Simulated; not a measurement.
Registries of MoTe2 on TaSe2 (TaSe2 trigonal-prismatic (1H); MoTe2 trigonal-prismatic (1H); layers strained to one cell); energies are over the lowest registry tried, which need not be among these:

A. antiparallel, shifted by (2/3,1/3); facing atoms over hollows or bridges
B. parallel, no shift; facing Te atop Se
C. parallel, shifted by (2/3,1/3); facing atoms over hollows or bridges

All values below come from PBE+D3(BJ) (plane waves to 420 eV, PAW). Spin–orbit coupling is left out; the runs are not spin-polarised; with elements this heavy it can move edges by tenths of an eV. A dipole correction is on.

### Question
Order them by energy over the lowest registry, lowest first.

### Answer
C (1.8 meV/Å²), A (2.5 meV/Å²), B (14.3 meV/Å²)
